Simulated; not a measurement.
## ZnS: thickness series

The reference is ZnS in the zinc blende structure (space group F-43m, No. 216; a = 5.443 Å). Axes: x, y, z lie along the cube axes.

Free-standing slabs (2 atom(s) a layer) normal to [110] with 15 Å of vacuum; in-plane cell held at bulk.

Calculations: plane-wave PAW DFT at the PBE level (unnamed code 420 eV), spin-orbit coupling left out, earlier PAW set.

Notes on the quantities. excess energy per area of both faces: slab less bulk energy over the cell's area: twice a surface energy.

| change | band gap | excess energy per area of both faces | gap character | thickness between the outermost nuclei |
|---|---|---|---|---|
| base | 2.01 eV | – | – | – |
| 1 layer | 2.35 eV | – | indirect, U → Γ | – |
| 2 layers | 2.81 eV | 0.63 J/m² | direct at Γ | 2.20 Å |
| 3 layers | 2.42 eV | 0.90 J/m² | direct at Γ | 4.08 Å |
| 4 layers | 2.42 eV | 0.82 J/m² | direct at Γ | 6.06 Å |
| 5 layers | 2.34 eV | ___ | direct at Γ | 7.95 Å |
| 6 layers | ___ | 0.83 J/m² | direct at Γ | 9.89 Å |
| 7 layers | 2.25 eV | 0.83 J/m² | direct at Γ | 11.81 Å |

Q: Complete the table.

A: 
- 5 layers, excess energy per area of both faces: 0.84 J/m²
- 6 layers, band gap: 2.29 eV

The excess energy carries the mismatch between the slab's and the bulk's meshes. No phonon test of stability was made. Labels are those of the standard path for the cell's own space group.
